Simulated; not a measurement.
Worked example: self-consistent single point of Pd (P-3m1, 2 atoms in the cell) in the unnamed code

Computed with LDA (PW92), default PAW files made with PBE (plane waves; the unnamed code).

This input was run:

Unnamed-code input:
```yaml
crystal:
  lattice:
    - [2.77531900, 0.00000000, 0.00000000]
    - [-1.38765900, 2.40349700, 0.00000000]
    - [0.00000000, 0.00000000, 4.61500300]
  atoms:
    - { symbol: Pd, position: [0.66666700, 0.33333300, 0.76083400], spin: 1.0 }
    - { symbol: Pd, position: [0.33333300, 0.66666700, 0.25000000], spin: 1.0 }
basis:
  ecutwfc: 420.0
kpoints:
  mp_grid: { grid: [14, 14, 7] }
hamiltonian:
  xc: lda
  pseudopotentials: { kind: paw }
magnetization:
  spin_polarized: true
scf:
  occupations: { method: fermi_dirac, width: 0.1 }
output:
  forces: true
  eigenvalues: true
  stress: true
```

Log, with long lists cut:

```
WARN the atoms were moved onto the symmetric positions of the space group found under crystal.symmetry.tolerance 1.0e-5 (fractional …
WARN dft: RAYON_NUM_THREADS=1 ignored (pool sized by the plan → 1); use --threads N
Pseudopotentials: kind: paw
Pseudopotential: Pd, paw, valence charge 18
Crystal: 2 atoms, lattice volume = 30.784 Å³
Basis set: ecut = 420 eV, 591 PW (Γ)
Bands: 23, of which v1, the nominal top of the filled ones, is band 18 counted from 1 (17 counted from 0)
Symmetry: 12 space group operations
Space group: P-3m1 (ITA 164), of the structure as read, at distance tolerance 3.1e-5 Å
Magnetic group: BNS 164.85 (UNI 1315), of the structure as read, at distance tolerance 3.1e-5 Å
k-points: 144 of 1372
PAW frozen core: Pd, regenerated for the run's functional, and the local potential with it
Initial density: superposition of atomic densities (chi_scale 0.1, normalization cell)
Starting moments: Σ|m| = 2 μB on 2 of 2 sites
Initial wavefunctions: pseudopotential atomic-orbital guess
Eigensolver: davidson
Functional: x = slater, c = lda
SCF iter   1: F=—  HF=-13691.515806 eV  |F-HF|=—  |Δ(HF+E_count)|=         —  Δρ=1.12e-1 (↑1.12e-1 ↓6.44e-2)  dr2=9.27e0  dr2_m=2.92e-1  M=1.092 μB ∫|m|=1.125 μB  β_m=0.30  ethr=3.10e-3  ⟨swp⟩=5.0  Hψ=28109  notcnv=0
all-band conjugate gradients solve this SCF's bands
preconditioner: auto → Kerker (q_TF=auto, 2.800 Å⁻¹)
spin=Collinear: Kerker preconditioning applied to the charge; magnetization (m = ρ↑ − ρ↓) channel mixes plain (no charge-response kernel on spin).
SCF iter   2: F=—  HF=-13689.809926 eV  |F-HF|=—  |Δ(HF+E_count)|=    1.71e0  Δρ=6.84e-2 (↑6.84e-2 ↓3.61e-2)  dr2=2.97e0  dr2_m=1.83e-1  M=0.990 μB ∫|m|=1.032 μB  β_m=0.30  ethr=3.10e-3  ⟨swp⟩=2.3  Hψ=13411  notcnv=0  defer=25
spin-set hold released at iteration 2 (site moments show no strong build)
SCF iter   3: F=—  HF=-13689.010511 eV  |F-HF|=—  |Δ(HF+E_count)|=   7.99e-1  Δρ=2.98e-2 (↑2.22e-2 ↓2.98e-2)  dr2=1.20e-1  dr2_m=1.26e-1  M=0.882 μB ∫|m|=0.926 μB  β_m=0.30  ethr=3.10e-3  ⟨swp⟩=2.2  Hψ=11637  notcnv=0  defer=25
SCF iter   4: F=—  HF=-13689.001019 eV  |F-HF|=—  |Δ(HF+E_count)|=   9.49e-3  Δρ=2.22e-2 (↑1.70e-2 ↓2.22e-2)  dr2=2.77e-2  dr2_m=9.51e-2  M=0.843 μB ∫|m|=0.881 μB  β_m=0.65  ethr=3.32e-4  ⟨swp⟩=2.0  Hψ=9860  notcnv=0  defer=33
SCF iter   5: F=—  HF=-13689.032106 eV  |F-HF|=—  |Δ(HF+E_count)|=   3.11e-2  Δρ=8.24e-3 (↑5.47e-3 ↓8.24e-3)  dr2=2.98e-3  dr2_m=1.28e-2  M=0.600 μB ∫|m|=0.634 μB  β_m=0.82  ethr=7.68e-5  ⟨swp⟩=2.6  Hψ=12342  notcnv=0  defer=33
SCF iter   6: F=—  HF=-13689.038714 eV  |F-HF|=—  |Δ(HF+E_count)|=   6.61e-3  Δρ=3.40e-3 (↑3.40e-3 ↓3.06e-3)  dr2=7.76e-5  dr2_m=2.92e-3  M=0.403 μB ∫|m|=0.425 μB  β_m=0.91  ethr=8.29e-6  ⟨swp⟩=1.5  Hψ=8101  notcnv=0  defer=33
SCF iter   7: F=—  HF=-13689.042588 eV  |F-HF|=—  |Δ(HF+E_count)|=   3.87e-3  Δρ=9.84e-4 (↑7.55e-4 ↓9.84e-4)  dr2=1.00e-4  dr2_m=1.88e-4  M=0.123 μB ∫|m|=0.128 μB  β_m=0.96  ethr=2.16e-7  ⟨swp⟩=2.9  Hψ=13280  notcnv=0  defer=33
SCF iter   8: F=—  HF=-13689.042892 eV  |F-HF|=—  |Δ(HF+E_count)|=   3.04e-4  Δρ=2.19e-4 (↑2.19e-4 ↓2.10e-4)  dr2=1.34e-5  dr2_m=9.33e-6  M=0.028 μB ∫|m|=0.029 μB  β_m=0.98  ethr=2.16e-7  ⟨swp⟩=2.3  Hψ=10658  notcnv=0  defer=33
SCF iter   9: F=—  HF=-13689.042908 eV  |F-HF|=—  |Δ(HF+E_count)|=   1.55e-5  Δρ=3.74e-5 (↑2.75e-5 ↓3.74e-5)  dr2=7.76e-7  dr2_m=9.64e-8  M=-0.003 μB ∫|m|=0.003 μB  β_m=0.99  ethr=3.72e-8  ⟨swp⟩=2.0  Hψ=9583  notcnv=0  defer=33
SCF iter  10: F=—  HF=-13689.042908 eV  |F-HF|=—  |Δ(HF+E_count)|=   5.29e-8  Δρ=7.88e-6 (↑7.05e-6 ↓7.88e-6)  dr2=2.18e-8  dr2_m=9.02e-9  M=-0.001 μB ∫|m|=0.001 μB  β_m=0.99  ethr=2.78e-10  ⟨swp⟩=3.6  Hψ=22960  notcnv=0
SCF iter  11: F=-13689.042908 eV  HF=-13689.042908 eV  |F-HF|=3.27e-10  |Δ(HF+E_count)|=   1.25e-8  Δρ=1.05e-6 (↑9.65e-7 ↓1.05e-6)  dr2=9.12e-10  dr2_m=2.55e-11  M=-0.000 μB ∫|m|=0.000 μB  ethr=6.05e-11  ⟨swp⟩=3.0  Hψ=16042  notcnv=0
SCF 1 converged in 11 iterations: F = -13689.042908 eV  dr2 = 9.12e-10
WARN: the starting moments were not kept: the SCF closed with an absolute magnetisation of 3.0e-5 μB, where they sum to 2 μB in size (2 sites) …
SCF converged after 11 iterations
Magnetization: -0.0000 μB (18.0000 up, 18.0000 down)
Absolute magnetization: 0.0000 μB (∫|ρ↑−ρ↓|, with the PAW one-centre terms)
Spin contamination: 0.0000 ħ² per cell (⟨S²⟩ above its minimum at these occupations)
Per-site moments (μB) at R_I (Å): [(-1.4760008087770916e-5, 1.1419459781113268), (-1.4760008087951147e-5, 1.1419459781113268)]
Free energy (F): -13689.042908 eV
Harris-Foulkes:  -13689.042908 eV  (|F-HF|=3.27e-10)
Internal energy: -13688.896398 eV  (E = F + TS)
E sigma→0 (E₀):  -13688.969653 eV
Entropy (-TS):   -0.146510 eV (-73.255 meV/atom)
Fermi energy:    18.374776 eV
--- Per-component energies (eV) ---
  E_band       = -318.773592
  E_kinetic    = 1024.557492
  E_local      = -3628.660106  (includes V_loc(G=0)·N_el)
  E_nonlocal   = 446.051024
  E_hartree    = 1461.898365
  E_xc         = -334.226334
  E_vxc        = -421.179737  (∫ρ·V_xc dr)
  E_paw        = -7245.342429  (= ΣΔE_a)
  E_vpaw       = -663.338297  (= ΣTr[D̂ρ^β])
  E_aug_tail   = 0.000414  (compensation charges beyond the density's cutoff)
  E_ewald      = -5414.536292
  E_core_change = 1.361468  (= ΣΔE_core)
  E_smearing   = -0.146510  (= −TS)
  E_closure    = 0.000000  (closes the sum)
  Σ components = -13689.042908   (vs F -13689.042908, Δ=0.00e0)
--- Forces (eV/Å), atoms counted from 1 ---
  atom   1  Pd    -0.00000000     0.00000000    -0.34245437
  atom   2  Pd     0.00000000    -0.00000000     0.34245437
  max |Σ_I F_I| component: 5.55e-17 eV/Å
--- Stress (GPa, compression-positive) ---
      -13.949095      -0.000000       0.000000
       -0.000000     -13.949095      -0.000000
        0.000000      -0.000000     -13.585236
  P = ⅓ Tr σ = -13.8278 GPa (-138.278 kbar)
  The stress holds the Pulay correction. Without it, at fixed plane waves, as pw.x and ABINIT print it: P = -13.8556 GPa
--- Band table (eV; the first three rows and the last of 288) ---
  k-point 0 ↑: bands = ["-65.4986", "-65.4561", "-31.3966", "-31.1387", "-31.1387", "-31.0915", "-31.0915", "-31.0554", "11.3997", "13.2909", "15.5709", "15.7637", "15.7637", "16.0921", "16.0921", "16.7639", "16.7639", "18.1303", "18.1303", [...]
  k-point 1 ↑: bands = ["-65.4966", "-65.4581", "-31.3804", "-31.1365", "-31.1365", "-31.0938", "-31.0938", "-31.0722", "11.5727", "13.3169", "15.5246", "15.7227", "15.7227", "16.0403", "16.0403", "16.8914", "16.8914", "18.1081", "18.1081", [...]
  k-point 2 ↑: bands = ["-65.4910", "-65.4637", "-31.3350", "-31.1303", "-31.1303", "-31.1188", "-31.1000", "-31.1000", "12.0584", "13.3500", "15.4287", "15.6705", "15.6705", "15.9126", "15.9126", "17.0727", "17.1875", "17.1875", "18.0194", [...]
  k-point 143 ↓: bands = ["-65.4412", "-65.4401", "-31.3763", "-31.3710", "-31.3189", "-31.2944", "-31.1406", "-31.1347", "14.3334", "14.4614", "14.8263", "15.0398", "15.6486", "15.7751", "16.5825", "16.8551", "18.1390", "18.2235", "24.5541", [...]
```

The run converged in 11 iterations.

The starting cell comes from a database of computed structures (which also holds hypothetical and non-ambient phases and stackings), without a prior relaxation at this level. Its lattice was rescaled by up to half a per cent. One atom was moved a little off its site on purpose. The cell is hexagonal close-packed Pd, a hypothetical phase (palladium is fcc), and the moved atom lowers its symmetry to P-3m1. The starting moments vanished: the run ended non-magnetic. The program warned that a starting moment was not kept. With a pressure of about -14 GPa the cell is away from its equilibrium volume at this level. The unnamed code's pressure includes its estimate of the finite-basis (Pulay) stress.
